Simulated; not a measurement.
# Sc on the W site (bcc W host)

Computed with PBE, PAW (plane waves to 420 eV). Cell and caveats: 54-site cell; 4×4×4 shifted k-points; start: the W site; no spin–orbit coupling; finite-size errors of tenths of an eV; the relaxation kept the symmetry of the starting site.

Neighbours after relaxation, in Å: of the Sc atom: W 2.80, W 2.80, W 2.80, W 2.80, W 2.80, W 2.80, W 2.80, W 2.80 (the whole first shell).

Formation energies E_f are those of the neutral cell. Chemical conditions: host crystal and elements as references (Δμ(W) = 0.00 eV, Δμ(Sc) = 0.00 eV; Sc taken from its element, since no compound that bounds it was computed at this level; only phases computed here count, gases as isolated molecules at 0 K). Reference phases: Sc: hcp Sc, W: bcc W.

```
charge         moment (μB)  point group  largest move off a lattice site (Å)  E_f, host crystal and elements as references (eV)
------  ------------------  -----------  -----------------------------------  -------------------------------------------------
0       not spin-polarised           Oh                                 0.04                                               0.05
```

Point groups are those of the whole cell at tolerances of 0.03 and 0.1 Å ("near" where only the looser one holds); none is given for unsettled states.

All states together cost roughly 17 core-minutes.
